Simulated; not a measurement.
Start from ZnS in the wurtzite structure (space group P6_3mc, No. 186; a = 3.845 Å, c = 6.306 Å).

It is then changed as follows: the cell is scaled by 1.0138 in all directions, atoms relaxed at fixed cell.

Levels (PAW, earlier PAW set): PBE (420 eV, no spin-orbit coupling); r2SCAN (500 eV, no spin-orbit coupling); HSE06 (420 eV, no spin-orbit coupling); PBE+SOC (420 eV, with spin-orbit coupling).

One geometry, relaxed with PBE, under each level:

Notes on the quantities. electron mass: principal values; hole mass: principal values.

The valence-band top lists the three highest levels at Γ (Kramers pairs under SOC), from the VBM.

| level | band gap | lowest conduction level above the VBM at special points | valence-band top at Γ | electron mass | hole mass | pressure |
|---|---|---|---|---|---|---|
| PBE | 1.90 eV | Γ 1.90 eV; A 3.34 eV; L 3.51 eV; M 3.70 eV | 0.00, 0.00, -0.07 eV | 0.15, 0.17, 0.17 mₑ (at Γ) | – | -2.60 GPa |
| r2SCAN | 2.45 eV | Γ 2.45 eV; A 3.87 eV; L 3.93 eV; M 4.08 eV | – | 0.17, 0.19, 0.19 mₑ (at Γ) | – | -4.71 GPa |
| HSE06 | 3.10 eV | Γ 3.10 eV; A 4.59 eV; L 4.65 eV | – | – | – | – |
| PBE+SOC | 1.87 eV | Γ 1.87 eV; A 3.32 eV; L 3.49 eV; M 3.68 eV | 0.00, -0.03, -0.10 eV | 0.15, 0.17, 0.17 mₑ (at Γ) | 0.30, 0.30, 1.7 mₑ (at Γ) | -2.61 GPa |

Single points use the geometry relaxed with PBE. Their cutoffs differ, which shifts pressures a little. Differences between runs with and without spin-orbit coupling are approximate. The cells carry an imposed strain or load. Masses are band curvatures over ±0.01 Å⁻¹ around the edge. Whether these cells are dynamically stable was not tested.
